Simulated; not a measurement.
Effect of uniaxial strain ε_xx = +1.66 % on Ge

Base system: Ge in the diamond structure (space group Fd-3m, No. 227; a = 5.7622 Å). Axes: x, y, z lie along the cube axes.

One thing is altered: the cell is stretched by 1.66 % along x with no lateral relaxation; the atoms relax in the strained cell.

Level of theory: Kohn–Sham DFT with the PBE functional, run with PAW and 420 eV plane waves, no SOC, earlier PAW set. Settings: 14×14×14 k-points, 0.05 eV Fermi–Dirac smearing.

Volume per atom: 24.31 Å³ (base 23.92 Å³)
Shortest interatomic distance: 250.9 pm (base 249.5 pm)
Energy relative to the base (free energy F): +2.1 meV/atom
Pressure (mean of the normal stresses, compression positive): -0.9 GPa (base 0.0 GPa)
Band gap: zero (base zero)
Stress (xx, yy, zz, yz, xz, xy; compression positive): (-1.7, -0.6, -0.6, 0.0, 0.0, 0.0) GPa (rough)

Cost of the whole job for the changed cell (relaxation, final SCF and bands): around 30 core-seconds (rough).

Without a gap, meshes like the base's 14×14×14 leave anisotropic stresses uncertain by several tenths of a GPa, and small strain energies with them. Stability against distortions was not tested. A zero or small gap of Ge can be the functional's error rather than a property of the material.
